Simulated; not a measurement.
Consider Ga₂O₃ (space group C2/m, No. 12; a = 12.278 Å, b = 3.047 Å, c = 5.810 Å, α = γ = 90.00°, β = 103.72°).

Method: PBEsol, no spin-orbit coupling.

Before the change:

The smallest direct gap is 2.24 eV. The band gap is 2.22 eV and the shortest interatomic distance is 1.839 Å. The width of the top valence band is 0.68 eV and the density is 5.90 g/cm³. The gap character comes out as indirect, k = (0.455, -0.455, -1/2) in the run's primitive reciprocal basis → Γ.

One thing is altered: S takes the place of O on all its sites; the structure is relaxed again.

**Question.** How does this affect the smallest direct gap?

**Answer.** The smallest direct gap shrinks by 1.656 eV to 0.59 eV.

**Question.** Estimate the effect on the band gap.

**Answer.** The band gap decreases by 1.67 eV (2.22 eV → 0.55 eV).

**Question.** Estimate the effect on the shortest interatomic distance.

**Answer.** The shortest interatomic distance grows by 0.409 Å, from 1.839 Å to 2.248 Å.

**Question.** How does this affect the width of the top valence band?

**Answer.** The width of the top valence band goes up by 0.43 eV (0.68 eV → 1.11 eV).

**Question.** Predict the new density.

**Answer.** The density drops by 1.81 g/cm³ (5.90 g/cm³ → 4.09 g/cm³).

**Question.** What does the calculation give for the gap character after the change?

**Answer.** The gap character changes from indirect, k = (0.455, -0.455, -1/2) in the run's primitive reciprocal basis → Γ to indirect, Γ–C (38 % along) → Γ.

No phonon test of stability was made. As relaxed here, Ga2S3 is a hypothetical phase, not in the database extracts checked.
